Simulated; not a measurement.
A structure of (Mo,W) alloy cell MoW7 (body-centred cubic start) off equilibrium:

```
CELL_PARAMETERS angstrom
      1.59320    -4.78145    -4.78138
      4.78143     1.59437     4.78143
     -4.78138    -4.78145     1.59320
ATOMIC_POSITIONS crystal
  W  0.87500 0.25000 0.87500
  Mo 0.93807 0.12455 0.43807
  W  0.43718 0.12487 0.93717
  W  0.50032 0.99996 0.50005
  W  0.74996 0.50004 0.74968
  Mo 0.81193 0.37545 0.31193
  W  0.31282 0.37513 0.81282
  W  0.37500 0.25000 0.37500
  W  0.62424 0.75000 0.62576
  W  0.68790 0.62511 0.18790
  W  0.00004 0.99996 0.00032
  W  0.18688 0.62422 0.68688
  W  0.24968 0.50004 0.24995
  W  0.56312 0.87578 0.06312
  W  0.06210 0.87489 0.56210
  W  0.12576 0.75000 0.12424
```

These are PBE (plane waves to 420 eV, PAW) values and carry that method's errors. Spin–orbit coupling is left out; the runs are not spin-polarised. Its k-point mesh 5×6×5, Fermi–Dirac width 0.05 eV.

Problem. What forces act on the atoms (eV/Å, in the order given), and what is the pressure?

Solution. 
```
atom      Fx      Fy      Fz
----  ------  ------  ------
W1     0.000   0.000   0.000
Mo2    0.043   0.072   0.043
W3     0.003  -0.033   0.003
W4     0.013   0.036   0.032
W5    -0.032  -0.036  -0.013
Mo6   -0.043  -0.072  -0.043
W7    -0.003   0.033  -0.003
W8     0.000   0.000   0.000
W9     0.046   0.000  -0.046
W10    0.022   0.038   0.022
W11    0.032   0.036   0.013
W12    0.015  -0.017   0.015
W13   -0.013  -0.036  -0.032
W14   -0.015   0.017  -0.015
W15   -0.022  -0.038  -0.022
W16   -0.046   0.000   0.046
```

Pressure: -1.87 GPa.
